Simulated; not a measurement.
NiAs-type CoSb

Calculation: PBEsol+SOC (plane waves, PAW).

Settings: plane-wave cutoff 520 eV, 18×18×12 k mesh (along the axes of the cell as run), Fermi–Dirac smearing 0.05 eV, PAW data made under PBE.

Cell (relaxed at this level):

```
CoSb
1.0
    1.91253    -3.31260     0.00000
    1.91253     3.31260     0.00000
    0.00000     0.00000     5.12000
Co Sb
2 2
Direct
  0.00000   0.00000   0.50000
  0.00000   0.00000   0.00000
  0.33333   0.66667   0.25000
  0.66667   0.33333   0.75000
```

- bulk modulus = 152 GPa
- band gap = none
- pressure derivative B′ of the bulk modulus = 4.8

Note: the bulk modulus comes from volumes at which shape and atoms were relaxed.

The computed numbers hold no vibrational or temperature effects.

It cost roughly 90 core-minutes of CPU time.
